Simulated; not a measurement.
SiS2 (I-42d, No. 122, 6 atoms in the cell; start mp-7583; a measured phase of this formula has another space group), treated with r²SCAN+rVV10 (PAW).

Settings: plane-wave cutoff 500 eV, 10×10×10 k mesh, Fermi–Dirac smearing 0.05 eV, scalar-relativistic PAW data made under PBE.

Cell (relaxed at this level):

```
S2Si
1.0
   -2.73155     2.73155     4.36067
    2.73155    -2.73155     4.36067
    2.73155     2.73155    -4.36067
Si S
2 4
Direct
  0.75000   0.25000   0.50000
  0.00000   0.00000   0.00000
  0.09980   0.12500   0.47480
  0.87500   0.34980   0.97480
  0.65020   0.62500   0.52520
  0.37500   0.90020   0.02520
```

Problem. What does this level give for the band gap?

Solution. 
band gap: 3.35 eV (on the SCF k mesh)

Note: the relaxation could not lower the start's symmetry, so the cell can be a saddle point above a distorted one.

Computed values are for the static lattice.

It cost around 5 core-minutes (rough) of CPU time.

A start named mp-… is a Materials Project structure, which need not be a measured phase.
